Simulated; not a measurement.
Band offset of MgSe/AgCl (001) on AgCl by the potential line-up, from a (001) superlattice of 6 layers of MgSe and 6 of AgCl (both in the rock salt type), in-plane lattice that of AgCl; the cell holds Mg6Se6Ag6Cl6. Offsets are the edge of AgCl less that of MgSe.

Levels used, each named beside its values: PBE (plane waves to 420 eV, PAW); HSE06 (plane waves to 420 eV, PAW). Geometries and values that name no level are of the first. No spin–orbit coupling; PBE gaps are too small against experiment. Its k-point mesh 6×6×1, Fermi–Dirac width 0.01 eV. HSE06 ran on meshes of its own (5×5×4); its edges and gaps are taken over the mesh and over extra points off it, mostly where PBE has its edges.

```
quantity (eV)                                         MgSe   AgCl
---------------------------------------------------  -----  -----
valence edge over the bulk's mean potential (HSE06)  1.879  0.672
conduction edge over the same (HSE06)                4.316  3.100
```

In the superlattice the mean electrostatic potential energy in AgCl lies +0.103 eV against that in MgSe (PBE).

Problem. Work out the offsets and the type of alignment.

Solution. Valence: 0.672 − (1.879) + (+0.103) = -1.10 eV. Conduction: 3.100 − (4.316) + (+0.103) = -1.11 eV. The junction is type II (staggered).
